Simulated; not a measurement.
ZnS under load (space group P6_3mc), PBEsol with spin-orbit coupling, rigid bands. Condition of this run: biaxial stress xx = yy = 1 GPa (compression positive) (the target of the relaxation). Band gap 2.14 eV, N_c = 1.98e18 cm⁻³ and N_v = 3.08e19 cm⁻³ at 300 K, conductivity masses along z (a = (3.76, 0.00, 0.00) Å; b = (-1.88, 3.25, 0.00) Å; c = (0.00, 0.00, 6.23) Å) of 0.163 mₑ (electrons) and 1.55 mₑ (holes). Take k_BT = 0.02585 eV.

### Question
What thermal injection velocity √(2k_BT/πm) limits a ballistic channel along the direction named?

### Answer
1.33e7 cm/s for electrons and 4.32e6 cm/s for holes, a ratio of √(m_h/m_e) = 3.08, for dilute carriers.

### Question
Find the intrinsic carrier density and the intrinsic Fermi level.

### Answer
n_i = √(N_c N_v) exp(−E_g/2k_BT) = 7.81e18 × exp(−41.39) = 8.3e0 cm⁻³. The level lies (k_BT/2) ln(N_v/N_c) = 35 meV from mid-gap (positive towards the conduction band). Each 0.1 eV added to the gap lowers n_i by a factor of 6.9.

Rigid bands with the computed gap; masses take one relaxation time for all states.
